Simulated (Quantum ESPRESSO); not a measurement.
Input and output of a self-consistent single point for CdTe (R3m, 2 atoms in the cell) (Quantum ESPRESSO).

Method: PBE, SSSP 1.1.2 efficiency (PBE) pseudopotentials (plane waves; Quantum ESPRESSO).

The change in words: lattice scaled by 0.98; ecutwfc: 40 Ry → 25 Ry; pseudopotentials: {Cd: cd_pbe_v1.uspp.F.UPF, Te: te_pbe_v1.uspp.F.UPF} → {Cd: Cd.pbe-dn-rrkjus_psl.0.3.1.UPF, Te: Te_pbe_v1.uspp.F.UPF}. Reference geometry:
```
CELL_PARAMETERS angstrom
      2.29790    -1.32669     3.75245
      0.00000     2.65339     3.75245
     -2.29790    -1.32669     3.75245
ATOMIC_POSITIONS crystal
  Cd 0.00444 0.00444 0.00444
  Te 0.25000 0.25000 0.25000
```

Reference input (self-consistent single point, DFT, PBE, plane waves, GBRV 1.5 ultrasoft (PBE) pseudopotentials): ecutwfc = 40 Ry; ecutrho = 200 Ry; occupations = smearing; smearing = fermi-dirac; degauss = 0.0036749 Ry; potentials = {Cd: cd_pbe_v1.uspp.F.UPF, Te: te_pbe_v1.uspp.F.UPF}; K_POINTS = automatic 3 3 3 0 0 0; conv_thr = 1e-10 Ry; mixing_beta = 0.5. This run's input differs from it in these lines:

```diff
@@ -10,3 +10,3 @@
     ibrav = 5,
-    celldm(1) = 8.684799729,
+    celldm(1) = 8.511104804,
     celldm(4) = 0.50000000000,
@@ -14,3 +14,3 @@
     ntyp = 2,
-    ecutwfc = 40,
+    ecutwfc = 25,
     ecutrho = 200,
@@ -25,4 +25,4 @@
 ATOMIC_SPECIES
-Cd   112.4140  cd_pbe_v1.uspp.F.UPF
-Te   127.6000  te_pbe_v1.uspp.F.UPF
+Cd   112.4140  Cd.pbe-dn-rrkjus_psl.0.3.1.UPF
+Te   127.6000  Te_pbe_v1.uspp.F.UPF
 ATOMIC_POSITIONS {crystal}
```

Output, abridged:

```
     Self-consistent Calculation

     iteration #  1     ecut=    25.00 Ry     beta= 0.50

     Threshold (ethr) on eigenvalues was too large:
     Diagonalizing with lowered threshold

     total energy              =    -148.51949042 Ry
     estimated scf accuracy    <       0.03700507 Ry

     iteration #  2     ecut=    25.00 Ry     beta= 0.50

     total energy              =    -148.52401162 Ry
     estimated scf accuracy    <       0.00525902 Ry

     iteration #  3     ecut=    25.00 Ry     beta= 0.50

     total energy              =    -148.52502278 Ry
     estimated scf accuracy    <       0.00068775 Ry

   [... 4 blocks of this kind left out ...]

     iteration #  8     ecut=    25.00 Ry     beta= 0.50

     total energy              =    -148.52515827 Ry
     estimated scf accuracy    <          1.6E-09 Ry

     iteration #  9     ecut=    25.00 Ry     beta= 0.50
     End of self-consistent calculation

     the Fermi energy is     6.1978 ev

!    total energy              =    -148.52515827 Ry
     estimated scf accuracy    <          3.4E-11 Ry
     smearing contrib. (-TS)   =      -0.00000113 Ry
     internal energy E=F+TS    =    -148.52515714 Ry

     convergence has been achieved in   9 iterations

     Forces acting on atoms (cartesian axes, Ry/au):

     atom    1 type  1   force =     0.00000000    0.00000000   -0.01220075
     atom    2 type  2   force =     0.00000000    0.00000000    0.01220075

     Total force =     0.017254     Total SCF correction =     0.000001

          total   stress  (Ry/bohr**3)                   (kbar)     P=     -482.49
  -0.00332468   0.00000000  -0.00000000         -489.08        0.00       -0.00
   0.00000000  -0.00332468  -0.00000000            0.00     -489.08       -0.00
   0.00000000  -0.00000000  -0.00319033            0.00       -0.00     -469.31

   JOB DONE.
```

The run converged in 9 iterations. Against the reference run the pressure goes from 3.17 to -48.25 GPa, the largest force goes from 0.262 to 0.314 eV/Å and the gap on the mesh goes from 0.678 to 0.888 eV. The large negative pressure is an artefact of the basis (Pulay stress): 25 Ry is far too low a cutoff for the stress with these pseudopotentials. Compressing the lattice by itself raises the pressure.

The starting cell has typed, rounded lattice constants, without a prior relaxation at this level. Its lattice was rescaled by up to half a per cent. One atom was moved a little off its site on purpose. For this run, on top of that: lattice scaled by 0.98. Spin-orbit coupling is off.
